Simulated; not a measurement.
Start of a relaxation of Ti(C,O) alloy cell Ti2CO (rock salt start), prepared with a machine-learned potential:

```
CELL_PARAMETERS angstrom
     -0.00548     4.32173     4.32839
      4.32173    -0.00548     4.32839
      4.31625     4.31625     0.00000
ATOMIC_POSITIONS crystal
  Ti 0.99153 0.99153 0.00847
  Ti 0.99153 0.99153 0.50847
  Ti 0.97930 0.52070 0.00000
  Ti 0.99551 0.50449 0.50000
  Ti 0.50449 0.99551 0.00000
  Ti 0.52070 0.97930 0.50000
  Ti 0.50847 0.50847 0.99153
  Ti 0.50847 0.50847 0.49153
  O  0.25000 0.25000 0.25000
  O  0.25000 0.25000 0.75000
  C  0.25000 0.75000 0.25000
  O  0.25000 0.75000 0.75000
  O  0.75000 0.25000 0.25000
  C  0.75000 0.25000 0.75000
  C  0.75000 0.75000 0.25000
  C  0.75000 0.75000 0.75000
```

Level of theory: PBE (plane waves to 420 eV, PAW). No spin–orbit coupling; the runs are not spin-polarised. Its k-point mesh 5×5×5, Fermi–Dirac width 0.05 eV.

Held fixed: nothing of the cell; free forces relaxed under 0.03 eV/Å.

Problem. What does it relax into, and how much energy is released?

Solution. The energy falls by 0.036 eV, and the end has space group Imma, which the start had and the run cannot lower.

```
CELL_PARAMETERS angstrom
     -0.01904     4.31259     4.32149
      4.31259    -0.01904     4.32149
      4.29355     4.29355     0.00000
ATOMIC_POSITIONS crystal
  Ti 0.98936 0.98936 0.01064
  Ti 0.98936 0.98936 0.51064
  Ti 0.97807 0.52193 0.00000
  Ti 0.99210 0.50790 0.50000
  Ti 0.50790 0.99210 0.00000
  Ti 0.52193 0.97807 0.50000
  Ti 0.51064 0.51064 0.98936
  Ti 0.51064 0.51064 0.48936
  O  0.25000 0.25000 0.25000
  O  0.25000 0.25000 0.75000
  C  0.25000 0.75000 0.25000
  O  0.25000 0.75000 0.75000
  O  0.75000 0.25000 0.25000
  C  0.75000 0.25000 0.75000
  C  0.75000 0.75000 0.25000
  C  0.75000 0.75000 0.75000
```
